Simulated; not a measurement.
Base system: SrRuO3 (space group Imma, No. 74; a = 5.483 Å, b = 7.774 Å, c = 5.585 Å; ferromagnetic; a cell from a computed database, its experimental status unchecked).

The values are results of PBEsol (plane waves to 420 eV, PAW, without spin-orbit coupling), not measurements.

One change was made to it. Results:

```tsv
quantity	base	after
density	6.60 g/cm³	6.49 g/cm³
shortest interatomic distance	1.977 Å	1.947 Å
```

Problem. Which of these changes matches the shifts?
A. O → Se
B. O → N
C. Ru → Pd

Solution. B, O → N. For comparison, the shortest interatomic distance in the other runs: Ru → Pd gives 2.012 Å; O → Se gives 2.522 Å.

The magnetic state is the one reached from the starting moments; the real material's order can differ, and small cells can't hold many antiferromagnetic ones. Whether these cells are dynamically stable was not tested. As relaxed here, SrRuN3, SrPdO3 and SrRuSe3 are hypothetical phases, not in the database extracts checked. No Hubbard U is applied, and correlation can decide whether such a compound is a metal. Spin-polarised in the final run: base; the other runs are not. An odd electron count without spin: SrRuN3. SrRuN3 (to Pm-3m) changed shape or symmetry markedly on relaxing and may have left the parent's structure type. SrRuSe3 has a high density of states at the Fermi level and may be magnetic at this level.

The program is a quantum-chemistry and plane-wave code.
